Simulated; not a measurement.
**(GaP)2/(GaAs)16 zinc blende (001) superlattice on GaP**

A (001) superlattice of 2 double layers of GaP and 16 of GaAs (both in the zinc blende type), in-plane lattice that of GaP; the cell holds Ga18P2As16.

Method: PBE (plane waves to 420 eV, PAW). No spin–orbit coupling; PBE gaps are too small against experiment. Its k-point mesh 8×8×1, Fermi–Dirac width 0.01 eV.

* **period**: 53.04 Å
* **in-plane lattice vector**: 3.894 Å
* **strain of bulk GaAs held on this lattice, in plane and along the normal**: -4.16 %, then +3.37 %
* **PBE gap of the superlattice over the mesh and listed points off it**: 0.42 eV

```xyz
36
Lattice="3.8939 0.0000 0.0000 0.0000 3.8939 0.0000 0.0000 0.0000 53.0387" Properties=species:S:1:pos:R:3 pbc="T T T"
Ga     0.0000     0.0000     0.0095
P      1.9469     0.0000     1.3863
Ga     1.9469     1.9469     2.7646
P      0.0000     1.9469     4.1430
Ga     0.0000     0.0000     5.5198
As     1.9469     0.0000     7.0051
Ga     1.9469     1.9469     8.4882
As     0.0000     1.9469     9.9738
Ga     0.0000     0.0000    11.4596
As     1.9469     0.0000    12.9453
Ga     1.9469     1.9469    14.4310
As     0.0000     1.9469    15.9165
Ga     0.0000     0.0000    17.4020
As     1.9469     0.0000    18.8874
Ga     1.9469     1.9469    20.3727
As     0.0000     1.9469    21.8580
Ga     0.0000     0.0000    23.3433
As     1.9469     0.0000    24.8285
Ga     1.9469     1.9469    26.3137
As     0.0000     1.9469    27.7988
Ga     0.0000     0.0000    29.2840
As     1.9469     0.0000    30.7691
Ga     1.9469     1.9469    32.2543
As     0.0000     1.9469    33.7395
Ga     0.0000     0.0000    35.2247
As     1.9469     0.0000    36.7099
Ga     1.9469     1.9469    38.1952
As     0.0000     1.9469    39.6806
Ga     0.0000     0.0000    41.1660
As     1.9469     0.0000    42.6515
Ga     1.9469     1.9469    44.1370
As     0.0000     1.9469    45.6227
Ga     0.0000     0.0000    47.1084
As     1.9469     0.0000    48.5941
Ga     1.9469     1.9469    50.0797
As     0.0000     1.9469    51.5629
```
